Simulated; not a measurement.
Stackings of Zr-slab on hBN

Shifts are of the upper layer in fractions of its own cell; each row is held in its registry by symmetry or ends near it. The vacuum step is the top level less the bottom one. Sheets (the planes next to the gap being B/N below and Zr above; layers strained to one cell). The layers are also twisted against each other, by 199.1°, 19.1° and 40.9° in the order of the rows, so the rows differ in more than the shift. The hBN buckles, and the spacing is the height between its topmost atom and the lowest Zr.

Method: PBE+D3(BJ) (plane waves to 420 eV, PAW). No spin–orbit coupling. A dipole correction is on.

```json
[
 {"registry and contact": "antiparallel, shifted by (1/3,2/3), started at 2.1 Å", "space group": "P3", "spacing (Å)": "1.83", "energy over the lowest (meV/Å²)": "0.0", "vacuum step (eV)": "+0.96"},
 {"registry and contact": "parallel, no shift, started at 2.1 Å", "space group": "P3", "spacing (Å)": "2.05", "energy over the lowest (meV/Å²)": "[?]", "vacuum step (eV)": "+0.82"},
 {"registry and contact": "parallel, shifted by (1/3,2/3), started at 2.1 Å", "space group": "P3", "spacing (Å)": "2.05", "energy over the lowest (meV/Å²)": "3.6", "vacuum step (eV)": "+0.82"}
]
```

### Question
Complete the blanks.

### Answer

- parallel, no shift, started at 2.1 Å, energy over the lowest (meV/Å²): 5.4
